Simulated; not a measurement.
Phonon-limited resistivity of Ta3Ru (Fm-3m) against temperature in μΩ·cm, PBEsol, DFPT electron-phonon coupling, linearised Boltzmann equation run with an electronic-structure code, harmonic crystal at a fixed cell.

```json
[
 {"T": "50 K", "ρ": "0.31"},
 {"T": "77 K", "ρ": "1.08"},
 {"T": "100 K", "ρ": "?"},
 {"T": "150 K", "ρ": "3.7"},
 {"T": "200 K", "ρ": "5.4"},
 {"T": "250 K", "ρ": "7.1"},
 {"T": "273 K", "ρ": "7.8"},
 {"T": "300 K", "ρ": "8.7"},
 {"T": "350 K", "ρ": "10.3"},
 {"T": "400 K", "ρ": "?"},
 {"T": "500 K", "ρ": "15.2"},
 {"T": "600 K", "ρ": "?"},
 {"T": "800 K", "ρ": "25"}
]
```

Problem. Complete the blanks.

Solution. 
- 100 K, ρ: 1.90
- 400 K, ρ: 11.9
- 600 K, ρ: 18.5

A metal at this level (no band gap). Only scattering by harmonic phonons is included (no impurities, grain boundaries, electron-electron scattering or thermal expansion). Spin-orbit coupling is left out, which matters with elements this heavy. Halving the electron mesh (24x24x24) moves the resistivity by up to 3 %. Smearing 0.20 eV; phonons on a 4x4x4 q mesh, which this run doesn't test and which matters most at low temperature.

Computed structure, not matched to a measured one here, so possibly hypothetical: Ta3Ru (Fm-3m).
